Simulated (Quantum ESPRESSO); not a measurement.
**Quick settings and what they miss: Mn2Sb (P4/nmm, 6 atoms in the cell)**

Self-consistent single point.

```xyz
6
Lattice="4.0984 0.0000 0.0000 0.0000 4.0984 0.0000 0.0000 0.0000 6.8929" Properties=species:S:1:pos:R:3 pbc="T T T"
Mn     2.0492     2.0492     0.0000
Mn     0.0000     0.0000     0.0000
Mn     2.0492     0.0000     2.0934
Mn     0.0000     2.0492     4.7995
Sb     2.0492     0.0000     4.9100
Sb     0.0000     2.0492     1.9830
```
Moments meant for the start (each program seeds them in its own way; μB, in the order of the atoms Mn Mn Mn Mn Sb Sb): 4.0 4.0 4.0 4.0 0.0 0.0.

Method of the run: PBEsol, PseudoDojo standard norm-conserving (PBESOL) pseudopotentials (plane waves; Quantum ESPRESSO).

Base settings: ecutwfc = 100 Ry; occupations = smearing; smearing = marzari-vanderbilt; degauss = 0.0147 Ry; nspin = 2; potentials = {Mn: Mn.upf, Sb: Sb.upf}; K_POINTS = automatic 5 5 3 0 0 0; conv_thr = 1e-11 Ry; mixing_beta = 0.3.

Tight run (finer mesh or higher cutoff; not a proven limit): ecutwfc: 100 Ry → 140 Ry; conv_thr: 1e-11 Ry → 7.3e-11 Ry; K_POINTS: automatic 5 5 3 0 0 0 → automatic 7 7 5 0 0 0. It gave Fermi level (on the code's own zero) 12.90 eV; pressure -9.85 GPa; largest force (vector length) 0.303 eV/Å; size of the cell's spin moment 14.41 μB; site moments (μB, in the program's spheres or projections) Mn 3.36, Mn 3.36, Mn 3.78, Mn 3.78, Sb -0.10, Sb -0.10.

Quick runs, as changes from the base:
- A: the base itself
- B: ecutwfc: 100 Ry → 50 Ry; smearing: marzari-vanderbilt → methfessel-paxton; degauss: 0.0147 Ry → 0.019992 Ry; conv_thr: 1e-11 Ry → 7.3e-06 Ry; K_POINTS: automatic 5 5 3 0 0 0 → automatic 4 4 4 1 1 1
- C: ecutwfc: 100 Ry → 60 Ry; smearing: marzari-vanderbilt → fermi-dirac; degauss: 0.0147 Ry → 0.019992 Ry; K_POINTS: automatic 5 5 3 0 0 0 → automatic 3 3 3 0 0 0; potentials: PseudoDojo standard norm-conserving (LDA) [LDA (PW92)]

Energies are extrapolated to zero smearing width, which holds to low order in the width alone (under cold and Methfessel-Paxton smearing the free energy itself is taken).

Dashes: pressure of B, not trusted under this conv_thr with d or f elements; energy of C, another energy zero.

† marks runs with another functional, U, potentials or spin treatment: their distance from the tight run is not a convergence error alone.

The count of work is k-points × plane waves × bands × iterations; it is no time. Core times come from one kind of shared machine and are given to one figure; runs under 30 s give none.

The starting cell comes from a database of computed structures (which also holds hypothetical and non-ambient phases and stackings), without a prior relaxation at this level. Its lattice was rescaled by a random factor within 2.5 % of one. The magnetic order is the one reached from the typed start; others were not searched systematically. In the base run, with a pressure of about -10 GPa the cell is away from its equilibrium volume at this level.

| run | energy less tight (meV/atom) | pressure less tight (GPa) | largest miss in a force vector (eV/Å) | size of the net moment less tight (μB/atom) | count of work / tight | core time / tight (rough) |
|---|---|---|---|---|---|---|
| A | 0.5 | 0.28 | 0.039 | 0.02 | 0.25 | 0.2 |
| B | 6526.9 | – | 0.207 | -0.04 | 0.028 | 0.03 |
| C† | – | -87.08 | 0.274 | -0.20 | 0.056 | 0.05 |

Among the runs at the tight run's level, the energy misses run from 0.5 to 6526.9 meV/atom.

Left out of this page: 3 runs of the series outside the window shown, repeating another row's setting, or not comparable.
